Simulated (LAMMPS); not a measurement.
Impacts of C atoms on a fresh (111) slab of Si (diamond structure) at 300 K, 7° from the normal (azimuth 22°), up to 40 at each energy; slab depth and time followed grow with the energy.

Level of theory: classical MD, pair style tersoff/zbl, file SiC.tersoff.zbl, run in LAMMPS.

```
energy (eV)  mean depth of stopped ions  reflected          sputter yield  vacant sites below 4 Å
-----------  --------------------------  ---------  ---------------------  ----------------------
50                                    …    5 of 40  0.03 ± 0.02 atoms/ion             0.12 ± 0.05
100                             9 ± 1 Å    5 of 40                      …               0.7 ± 0.1
200                            13 ± 1 Å    0 of 40  0.05 ± 0.03 atoms/ion               3.2 ± 0.2
```

What belongs in the gaps?


- 100, sputter yield: 0.07 ± 0.04 atoms/ion
- 50, mean depth of stopped ions: 5 ± 1 Å

Caution: no electronic stopping, which lengthens ranges.

Caution: some ions came near the held bottom, so the tail is cut.

Caution: depths under zero lie above the old surface, the extra atoms can include the ion, and sites are counted after a short relaxation.
